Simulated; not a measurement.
## MoP, point defects

Take a 28-atom supercell of MoP (space group P-6m2, No. 187; a = 3.206 Å, c = 3.174 Å) at its relaxed geometry as the base.

One neutral defect a cell, atoms relaxed at fixed cell.

Calculations: PBEsol, PAW, 420 eV (without spin-orbit coupling).

```json
[
 {"change": "perfect supercell", "largest displacement of a host atom from its site in the perfect cell": "–", "pressure": "0.0 GPa"},
 {"change": "H interstitial (started 1.93 Å from the nearest host atom)", "largest displacement of a host atom from its site in the perfect cell": "0.04 Å", "pressure": "1.4 GPa"},
 {"change": "Si on a P site", "largest displacement of a host atom from its site in the perfect cell": "0.03 Å", "pressure": "0.8 GPa"},
 {"change": "S on a P site", "largest displacement of a host atom from its site in the perfect cell": "?", "pressure": "-0.1 GPa"}
]
```

Task: Some entries are withheld; estimate them.

Result: 
- S on a P site, largest displacement of a host atom from its site in the perfect cell: 0.01 Å

The cell is small, so the values are those of an ordered compound at a high defect concentration; dilute-limit values will differ. All final runs are without spin polarisation. An odd electron count without spin: Mo14P14H, Mo14SiP13 and Mo14P13S.
